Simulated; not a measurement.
Take ZrS₂ in the CdI2 type structure (space group P-3m1, No. 164; layered, stacked along the Cartesian z axis) as the base.

```yaml
crystal:
  lattice:
    - [3.63482, 0.00000, 0.00000]
    - [-1.81741, 3.14785, 0.00000]
    - [0.00000, 0.00000, 5.71960]
  atoms:
    - { symbol: Zr, position: [0.00000, 0.00000, 0.00000] }
    - { symbol: S, position: [0.33333, 0.66667, 0.25534] }
    - { symbol: S, position: [0.66667, 0.33333, 0.74466] }
```

Cartesian axes are those of the cell as printed.

Level of theory: PBE-D3(BJ) (plane waves to 420 eV, PAW, no SOC).

Perturbation: an isotropic linear strain of −3.00 %, atoms relaxed at fixed cell.

Problem. Predict the stress tensor and what it implies for the stiffness.

Solution. Stress of the strained cell less that of the base (GPa, compression positive):
```
   6.09    0.00    0.00
   0.00    6.09    0.00
   0.00    0.00    2.93
```

Then B = −ΔP/(ΔV/V₀) with ΔV/V₀ = -0.0873 gives secant stiffness values (nonlinear terms included at this strain): B (at held cell shape, above the free-shape value) ≈ 58 GPa.

As a check, the harmonic strain energy −½ V₀ Δσ:ε is 31 meV/atom; the computed energy rise is 28 meV/atom.

No phonon test of stability was made.

The program is an electronic-structure code.
